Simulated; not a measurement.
Hf: response to strain

Start from Hf in the hcp (Mg type) structure (space group P6_3/mmc, No. 194; a = 3.204 Å, c = 5.073 Å; relaxed with 0.1 eV smearing). Axes: x lies along a and z along c of the hexagonal cell.

Strains are applied to the cell and any free atomic positions relax.

Computed with PBE/PAW, no spin-orbit coupling.

Candidates:
(a) tensor shear ε_xz = +1.71 %
(b) tensor shear ε_xz = +1.43 %
(c) tensor shear ε_xz = +2.00 %
(d) tensor shear ε_xz = +1.14 %
(e) tensor shear ε_xz = +0.86 %

Notes on the quantities. energy relative to the base: free energy F.

**Question.** Order them by energy relative to the base, lowest first.

**Answer.** (e) tensor shear ε_xz = +0.86 % (+1.0 meV/atom), (d) tensor shear ε_xz = +1.14 % (+1.8 meV/atom), (b) tensor shear ε_xz = +1.43 % (+2.9 meV/atom), (a) tensor shear ε_xz = +1.71 % (+4.1 meV/atom), (c) tensor shear ε_xz = +2.00 % (+5.6 meV/atom)

No phonon test of stability was made. All final runs are without spin polarisation.
